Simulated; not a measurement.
Consider YN in the rock salt structure (space group Fm-3m, No. 225).

```
YN
1.0
    0.00000     2.40990     2.40990
    2.40990     0.00000     2.40990
    2.40990     2.40990     0.00000
Y N
1 1
Cartesian
  0.00000   0.00000   0.00000
  2.40990   2.40990   2.40990
```

Cartesian axes are those of the cell as printed.

Calculations: LDA, PAW, 420 eV (no spin-orbit coupling).

Strains are applied to the cell and any free atomic positions relax.

One change was made to it. Results:

The pressure (mean of the normal stresses, compression positive) goes from zero to 5.1 GPa; the energy rises by 11 meV/atom; the shortest interatomic distance drops by 0.060 Å (2.410 Å → 2.350 Å).

Which of these changes matches the shifts?
A. uniaxial strain ε_zz = +0.50 %
B. uniaxial strain ε_zz = −1.50 %
C. uniaxial strain ε_zz = −3.00 %
D. uniaxial strain ε_zz = +3.00 %
E. uniaxial strain ε_zz = −2.50 %

E, uniaxial strain ε_zz = −2.50 %. For comparison, the energy relative to the base in the other runs: uniaxial strain ε_zz = +0.50 % gives +0.4 meV/atom; uniaxial strain ε_zz = +3.00 % gives +13 meV/atom; uniaxial strain ε_zz = −3.00 % gives +17 meV/atom; uniaxial strain ε_zz = −1.50 % gives +3.9 meV/atom.

A case with no gap was solved on a k-mesh chosen for an insulator, which is coarse for it. Whether these cells are dynamically stable was not tested. All final runs are without spin polarisation. Gaps under 0.05 eV, about the width of the smearing, are given as zero.
